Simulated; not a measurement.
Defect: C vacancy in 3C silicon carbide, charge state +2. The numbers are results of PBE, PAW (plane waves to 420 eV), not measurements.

Cell of 216 host sites held at the relaxed PBE lattice; one k-point at (0.250, 0.250, 0.250); Fermi-Dirac width 0.01 eV, spin-restricted; finite-size errors left in. Energies are static. The charge state is imposed; whether it is stable for some Fermi level was not computed. Forms of the defect that were not tried may lie lower.

Barriers: single points on a 2×2×2 k-point mesh shifted by half a step at the bands' geometries.

The only route run: a nearby C atom hops onto the vacant site; the atom moves 3.07 Å along (0.00, -0.50, -0.50) of the unit cell; the moving atom starts with neighbours Si at 1.86, 2 Si at 1.90, Si at 1.93 Å and ends with Si at 1.86, 2 Si at 1.90, Si at 1.93 Å. Its barrier is 5.09 eV. The saddle point's order was not checked, and it lies on a symmetry element of the cell, where a band can be held. The defect has 12 equivalent sites to jump to, 3.10 Å away. Attempt frequency: take 10 THz as a typical guess.

### Question
Estimate the defect's diffusion coefficient at 600 K, how far it wanders in 10 years, and how much an error of 0.1 eV in the barrier would matter.

### Answer
kT = 0.0517 eV, so each jump happens at Γ = ν exp(−E/kT) = 1.0e13 × exp(−98.44) ≈ 1.8e-30 s⁻¹. For uncorrelated jumps in a cubic host D = z λ² Γ / 6 = 12 × (3.10e-8 cm)² × 1.8e-30 / 6 ≈ 3.5e-45 cm²/s. The root-mean-square distance is √(6Dt) ≈ 3e-11 nm, less than one jump, so the defect is frozen in. An error of 0.1 eV changes D by a factor exp(0.1/kT) ≈ 6.9, and the distance by its square root. This is the isolated defect's own diffusivity; trapping, its concentration and zero-point motion are left out.
